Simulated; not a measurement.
Base system: CdS in the wurtzite structure (space group P6_3mc, No. 186; a = 4.123 Å, c = 6.711 Å). Axes: x lies along a and z along c of the hexagonal cell.

One thing is altered: tensile biaxial strain of 0.79 % in the plane normal to [001], as in epitaxy on a mismatched substrate; the out-of-plane cell vector and the atoms relax.

Levels (PAW): PBEsol (420 eV, scalar-relativistic without spin-orbit coupling); r2SCAN (500 eV, no spin-orbit coupling); HSE06 (420 eV, no spin-orbit coupling).

At the geometry relaxed with PBEsol, these levels gave the following band gaps, in shuffled order: (a) 2.26 eV, (b) 1.10 eV, (c) 1.70 eV.

### Question
Match each gap to its level.

### Answer
(a) HSE06; (b) PBEsol; (c) r2SCAN.

Single points use the geometry relaxed with PBEsol. No phonon test of stability was made.
